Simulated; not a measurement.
```
AlP
1.0
    0.00000     2.73920     2.73920
    2.73920     0.00000     2.73920
    2.73920     2.73920     0.00000
Al P
1 1
Direct
  0.00000   0.00000   0.00000
  0.75000   0.75000   0.75000
```

Levels: band masses from the program with r2SCAN with spin-orbit coupling, rigid bands; dielectric response from LDA.

Question: Estimate the Fröhlich constants and the polar-limited mobilities at 300 K.

Answer: electrons: mass 0.34 mₑ, α = 0.21, about 1230 cm²/(V·s) by the iterated Boltzmann equation for weak coupling; holes: mass 0.69 mₑ, α = 0.31, about 420 cm²/(V·s) by the iterated Boltzmann equation for weak coupling (ε∞ 8.3, static ε 10.5, LO 61 meV).

Model: isotropic Fröhlich coupling of one parabolic band to one effective longitudinal optical (LO) phonon, from the dielectric constants and phonon modes at the zone centre, chosen so that α equals the sum over the polar modes. Acoustic, nonpolar, intervalley and impurity scattering are left out, and they lower the mobility further; with several valleys or bands the averaged mass is a rough stand-in. Semilocal functionals tend to overestimate ε∞, which makes α low and the mobility high.
